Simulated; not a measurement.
Terminations of the (310) surface of germanium, measured from the surface 'Cl on a one-bond Ge at depth 0.9 Å, H on the other 5 dangling bonds'. Atoms come from or go to: Cl: ½ Cl2(g), F: ½ F2(g), H: ½ H2(g). ΔE is the energy of forming the row's surface from that one (negative: more stable at these reservoirs); the vacuum level's shift is aligned on the shared bottom. No zero-point or thermal terms. These are constructed structures in small cells; real faces may alloy, dewet or reconstruct in larger ones, and not all known structures of the face are among them. Slabs of about 13 Å with all that they carry, Fermi-Dirac smearing of 0.025 eV. Bottom of the slabs: built like the top, H on every dangling bond, free. Relaxed from the named starts with such symmetry as they have, on meshes of like density; energies extrapolated to zero smearing; no spin-orbit coupling, no U. Spin-polarised runs, if any, are marked in brackets, and their order is one that fits the cell; the others ran without spin. A dash marks a value that is undefined for that row (no clear gap, or no work function of a gapped slab) or was not read reliably on its mesh.

These are PBE (plane waves to 420 eV, PAW) values and carry that method's errors.

```tsv
surface	atoms added per 1x1	ΔE per 1x1 (eV)	shift of the vacuum level (eV)
H on 5 of 6 dangling bonds, none on a two-bond Ge at depth 0.0 Å [spin, 1.0 μB a cell]	-1 Cl	2.16	-0.39
rebonded: 2 pairs of surface atoms bonded, F on every dangling bond (2 Ge–Ge bonds formed)	-1 Cl, +2 F, -5 H	-4.02	1.18
rebonded: 2 pairs of surface atoms bonded, Cl on every dangling bond (2 Ge–Ge bonds formed)	+1 Cl, -5 H	-0.79	0.83
H on 5 of 6 dangling bonds, none on a one-bond Ge at depth 0.9 Å [spin, 1.0 μB a cell]	-1 Cl	1.96	-0.39
rebonded: 2 pairs of surface atoms bonded, H on every dangling bond (2 Ge–Ge bonds formed)	-1 Cl, -3 H	2.44	-0.32
rebonded: 2 pairs of surface atoms bonded, no caps (2 Ge–Ge bonds formed)	-1 Cl, -5 H	3.10	-0.72
Cl on a one-bond Ge at depth 0.9 Å, H on the other 5 dangling bonds (like top atoms buckled by 0.5 Å)	none	0.00	0.00
no caps (1 Ge–Ge bonds formed; like top atoms buckled by 0.8 Å)	-1 Cl, -5 H	3.09	-0.61
```
